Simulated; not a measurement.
Starting geometry of a relaxation of a model of amorphous Ge-Sb-Te (Ge₁₂Sb₁₂Te₃₀), as a machine-learned potential (CHGNet) left it. It is a model cell: composition and starting density were chosen by hand, and all elements were melted together.

```xyz
54
Lattice="11.9379 0.0000 0.0000 0.0000 11.9379 0.0000 0.0000 0.0000 11.9379" Properties=species:S:1:pos:R:3 pbc="T T T"
Ge     4.3219     3.8839     8.4876
Ge     2.5568     8.9794     8.3211
Ge     0.4531     4.2874     6.0033
Ge     0.2238     2.0154     0.0867
Ge    10.2322     0.3041     9.7208
Ge     8.1029     5.7666     8.8088
Ge     7.0701     9.5106     8.9510
Ge     7.8150     7.2145     4.4049
Ge     2.6006     9.9969     4.2509
Ge     1.2502     5.8797    10.6599
Ge     8.9314     0.2446     2.5616
Ge     5.3310    11.7109     2.0675
Sb     6.9643     5.8479     2.1855
Sb     1.3753     0.5652     7.3185
Sb     0.5468     6.8905     2.9314
Sb     3.7359     4.5880     3.7050
Sb     3.5248     8.5169     0.2191
Sb     2.6610     0.5602    11.1361
Sb     8.2701     8.1015     0.6825
Sb     6.4279     2.9891     4.7455
Sb     8.4212     2.2492     6.8797
Sb     9.9245     3.5571     0.0144
Sb    10.6066     8.1399     6.6071
Sb     7.2400     2.2734    11.1356
Te     6.3572     8.3058     6.6994
Te     2.9965     2.9271     6.1727
Te    11.6166     0.2616     1.9865
Te     8.4703    11.5390    11.6668
Te     3.7543    10.8857     6.7035
Te     3.8138     6.8633     9.5351
Te     1.0918     9.3926     1.5314
Te     6.8083     5.6668    11.1887
Te     0.6033    10.6772     9.7542
Te     9.4943     8.1051     9.3498
Te     4.7754     2.1755     0.7122
Te     0.1553    10.4087     5.5782
Te     9.9436     3.6756     9.0030
Te     6.1415     5.2080     6.7853
Te    10.8713     6.3419     0.3957
Te     2.9392     5.6484     1.0209
Te     5.9627     1.7051     8.6100
Te    11.1073     1.7994     5.7570
Te     8.4990     3.1985     2.6415
Te     8.8045    11.2985     7.6082
Te     9.9039     5.7101     5.2214
Te     2.9581     0.4740     3.0471
Te     4.7072    10.5869    10.3726
Te     2.9180     7.1130     4.7634
Te     6.6674     0.1193     4.4445
Te     1.8084     3.1348     9.8887
Te     0.8357     6.6106     7.8091
Te     9.1531     9.2782     3.2273
Te     0.8430     3.9771     3.1600
Te     5.6709     8.7849     2.1954
```

Method: PBE-D3(BJ), scalar-relativistic without spin-orbit coupling, PAW (unnamed code default set, large-core Te) (plane waves to 420 eV). Sampling: one k-point at (1/4, 1/4, 1/4); Fermi-Dirac width 0.05 eV; no spin polarisation. The cell may change its volume, not its shape.

Bonds are counted up to Ge-Ge 2.85 Å, Ge-Sb 3.11 Å, Ge-Te 3.10 Å, Sb-Sb 3.14 Å, Sb-Te 3.34 Å, Te-Te 3.31 Å.

Q: What does the relaxation do?

A: The energy falls by 104 meV/atom in 43 steps, and the largest force component goes from 0.92 to 0.021 eV/Å. The run converged. The volume changes by -2.1 %, to 1665.3 Å³ (the energy change holds a step of up to some meV/atom where a fresh plane-wave basis is taken at the new cell). Stress components of up to 0.4 GPa stay. Mean coordination at one set of cut-offs (metal atoms count anions alone where O, N, F or Cl are present): Ge 4.17 to 3.83, Sb 4.67 to 4.08, Te 3.27 to 3.23.

Q: Which 6 atoms move most, and how (Å, apart from the cell's own change and a common shift)?

A: 
| atom | dx | dy | dz |
|---|---|---|---|
| Sb16 | -0.51 | -1.42 | -0.12 |
| Te48 | 0.33 | -1.41 | 0.32 |
| Te51 | 0.44 | 1.20 | -0.70 |
| Ge10 | 0.14 | 1.15 | -0.87 |
| Te50 | 0.18 | 1.20 | -0.47 |
| Sb14 | -1.15 | 0.03 | -0.28 |
